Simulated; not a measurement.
We consider cubic perovskite CsCaF3, described by LDA (PAW).

Excerpt of the program's output:

```
Crystal: 5 atoms, lattice volume = 90.675 Å³
Basis set: ecut = 520 eV, 2469 PW (Γ), exchange–correlation on 72×72×72 points (8 copies of the dense FFT grid, shifted against one another)
Bands: 25, of which v1, the nominal top of the filled ones, is band 20 counted from 1 (19 counted from 0)
Symmetry: 48 space group operations
Space group: Pm-3m (ITA 221), of the structure as read, at distance tolerance 4.5e-5 Å
k-points: 35 of 512
Functional: x = slater, c = lda
SCF iter   1: F=—  HF=-9668.143640 eV  |F-HF|=—  |Δ(HF+E_count)|=         —  Δρ=1.65e-2  dr2=1.86e-1
SCF iter   2: F=—  HF=-9668.096814 eV  |F-HF|=—  |Δ(HF+E_count)|=   4.68e-2  Δρ=5.94e-3  dr2=1.07e-2
  ...
SCF iter   6: F=—  HF=-9668.093061 eV  |F-HF|=—  |Δ(HF+E_count)|=   1.71e-6  Δρ=3.57e-6  dr2=1.04e-8
SCF iter   7: F=-9668.093061 eV  HF=-9668.093061 eV  |F-HF|=1.98e-10  |Δ(HF+E_count)|=   8.66e-9  Δρ=8.75e-7  dr2=4.76e-10
SCF 1 converged in 7 iterations: F = -9668.093061 eV  dr2 = 4.76e-10
SCF converged after 7 iterations
Free energy (F): -9668.093061 eV
Internal energy: -9668.093061 eV  (E = F + TS)
E sigma→0 (E₀):  -9668.093061 eV
Fermi energy:    5.884101 eV
--- Forces (eV/Å), atoms counted from 1 ---
  atom   1  Cs    -0.00000000    -0.00000000    -0.00000000
  atom   2  Ca     0.00000000    -0.00000000     0.00000000
  atom   3  F      0.00000000    -0.00000000     0.00000000
  atom   4  F      0.00000000     0.00000000     0.00000000
  atom   5  F      0.00000000     0.00000000     0.00000000
--- Stress (GPa, compression-positive) ---
       -3.226673      -0.000000       0.000000
        0.000000      -3.226673       0.000000
        0.000000       0.000000      -3.226673
  P = ⅓ Tr σ = -3.2267 GPa (-32.267 kbar)
```

**Question.** Write an input file that produces this run.

**Answer.** One answer among several that fit: 
Input:
```yaml
crystal:
  lattice:
    - [4.4925726141, 0.0, 0.0]
    - [0.0, 4.4925726141, 0.0]
    - [0.0, 0.0, 4.4925726141]
  atoms:
    - { symbol: Cs, position: [0.0, 0.0, 0.0] }
    - { symbol: Ca, position: [0.5, 0.5, 0.5] }
    - { symbol: F, position: [0.5, 0.0, 0.5] }
    - { symbol: F, position: [0.0, 0.5, 0.5] }
    - { symbol: F, position: [0.5, 0.5, 0.0] }
basis:
  ecutwfc: 520
  ecutrho_ratio: 4
  xc_grid: 2
kpoints:
  mp_grid: { grid: [8, 8, 8] }
hamiltonian:
  xc: lda
  dispersion: none
  pseudopotentials: { kind: paw }
scf:
  occupations: { method: fermi_dirac, width: 0.01 }
  convergence: { dr2_threshold: 0.0000000005 }
output:
  forces: true
  stress: true
  eigenvalues: true
```

The cell is one volume of an energy–volume scan, off the minimum.

The PAW data were made under PBE.

Note: this is a single point with the cubic structure held fixed, so a distorted structure could lie lower in energy.

Computing time: about 6 core-seconds (a rough figure).

The program is a code for electronic structure.
